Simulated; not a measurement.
Start from TiPd (space group Pmma, No. 51; a = 4.532 Å, b = 2.762 Å, c = 4.827 Å; a cell from a computed database, its experimental status unchecked; relaxed with 0.1 eV smearing).

Calculations: Kohn–Sham DFT with the PBEsol functional, run with PAW and 420 eV plane waves, no SOC.

Base values:

```
Property    Value
--------  -------
Pressure  0.0 GPa
Band gap     zero
```

Now apply this change: the cell is scaled by 0.9901 in all directions, atoms relaxed at fixed cell.

Q: What does the calculation give for the pressure, largest internal atomic displacement, energy relative to the base and band gap after the change?

A: The pressure (mean of the normal stresses, compression positive) goes from zero to 5.5 GPa; the largest internal atomic displacement amounts to 0.010 Å; the energy grows by 7.4 meV/atom; the band gap remains zero.

The cells carry an imposed strain or load. Whether these cells are dynamically stable was not tested. The final runs are not spin-polarised.
